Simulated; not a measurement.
MgTe, response to strain

The reference is MgTe in the zinc blende structure (space group F-43m, No. 216).

```
CELL_PARAMETERS angstrom
      0.00000     3.21965     3.21965
      3.21965     0.00000     3.21965
      3.21965     3.21965     0.00000
ATOMIC_POSITIONS crystal
  Mg 0.00000 0.00000 0.00000
  Te 0.25000 0.25000 0.25000
```

Cartesian axes are those of the cell as printed.

Strains are applied to the cell and any free atomic positions relax.

Method: Kohn–Sham DFT with the PBEsol functional, run with PAW and 420 eV plane waves, no spin-orbit coupling.

Notes on the quantities. energy relative to the base: free energy F; pressure: mean of the normal stresses, compression positive.

```json
[
 {"variant": "base", "band gap": "2.35 eV", "energy relative to the base": "0 meV/atom", "shortest interatomic distance": "2.788 Å", "pressure": "-0.1 kbar"},
 {"variant": "tensor shear ε_xy = +0.86 %", "band gap": "…", "energy relative to the base": "…", "shortest interatomic distance": "…", "pressure": "-0.1 kbar"},
 {"variant": "tensor shear ε_xy = +0.57 %", "band gap": "2.31 eV", "energy relative to the base": "+0.2 meV/atom", "shortest interatomic distance": "2.786 Å", "pressure": "-0.1 kbar"},
 {"variant": "tensor shear ε_xy = +1.14 %", "band gap": "2.27 eV", "energy relative to the base": "+0.9 meV/atom", "shortest interatomic distance": "2.784 Å", "pressure": "-0.1 kbar"},
 {"variant": "tensor shear ε_xy = +1.71 %", "band gap": "2.22 eV", "energy relative to the base": "+2.0 meV/atom", "shortest interatomic distance": "2.782 Å", "pressure": "-0.2 kbar"},
 {"variant": "tensor shear ε_xy = +2.00 %", "band gap": "2.20 eV", "energy relative to the base": "+2.7 meV/atom", "shortest interatomic distance": "2.781 Å", "pressure": "-0.2 kbar"},
 {"variant": "tensor shear ε_xy = +0.29 %", "band gap": "2.33 eV", "energy relative to the base": "+0.1 meV/atom", "shortest interatomic distance": "2.787 Å", "pressure": "-0.1 kbar"},
 {"variant": "tensor shear ε_xy = +1.43 %", "band gap": "2.25 eV", "energy relative to the base": "+1.4 meV/atom", "shortest interatomic distance": "2.783 Å", "pressure": "-0.1 kbar"}
]
```

Complete the table.


- tensor shear ε_xy = +0.86 %, band gap: 2.29 eV
- tensor shear ε_xy = +0.86 %, energy relative to the base: +0.5 meV/atom
- tensor shear ε_xy = +0.86 %, shortest interatomic distance: 2.785 Å

With Te present, leaving out spin-orbit coupling can change the band edges. Whether these cells are dynamically stable was not tested.
